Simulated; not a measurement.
# (AlAs)5/(InP)3 zinc blende (110) superlattice on Ge (the substrate's cell is 0.3 % off cubic on its mesh, so the two in-plane strains differ)

A (110) superlattice of 5 layers of AlAs and 3 of InP (both in the zinc blende type), in-plane lattice that of Ge; the cell holds Al5As5In3P3; the substrate's cell, relaxed on its own mesh, departs from cubic by 0.3 %.

These are PBE (plane waves to 420 eV, PAW) values and carry that method's errors. No spin–orbit coupling; PBE gaps are too small against experiment. Its k-point mesh 6×4×2, Fermi–Dirac width 0.01 eV.

The period is 16.54 Å. The in-plane lattice vector is 4.078 Å, the strain of bulk AlAs held on this lattice, in plane and along the normal comes out as +0.66 and +0.39 %, then -0.26 % and the strain of bulk InP held on this lattice, in plane and along the normal comes out as -3.23 and -3.50 %, then +2.58 %. The PBE gap of the superlattice over the mesh and listed points off it is 1.17 eV.

```yaml
crystal:
  lattice:
    - [4.07765, 0.00000, 0.00000]
    - [0.00000, 5.75065, 0.00000]
    - [0.00000, 0.00000, 16.53565]
  atoms:
    - { symbol: Al, position: [0.00000, 0.99199, 0.99833] }
    - { symbol: As, position: [0.50000, 0.23502, 0.00277] }
    - { symbol: Al, position: [0.50000, 0.49069, 0.12260] }
    - { symbol: As, position: [0.00000, 0.73849, 0.12078] }
    - { symbol: Al, position: [0.00000, 0.98945, 0.24374] }
    - { symbol: As, position: [0.50000, 0.23767, 0.24374] }
    - { symbol: Al, position: [0.50000, 0.49069, 0.36488] }
    - { symbol: As, position: [0.00000, 0.73849, 0.36670] }
    - { symbol: Al, position: [0.00000, 0.99199, 0.48915] }
    - { symbol: As, position: [0.50000, 0.23502, 0.48471] }
    - { symbol: In, position: [0.50000, 0.51073, 0.61295] }
    - { symbol: P, position: [0.00000, 0.77563, 0.61143] }
    - { symbol: In, position: [0.00000, 0.01297, 0.74374] }
    - { symbol: P, position: [0.50000, 0.27482, 0.74374] }
    - { symbol: In, position: [0.50000, 0.51073, 0.87453] }
    - { symbol: P, position: [0.00000, 0.77563, 0.87605] }
```
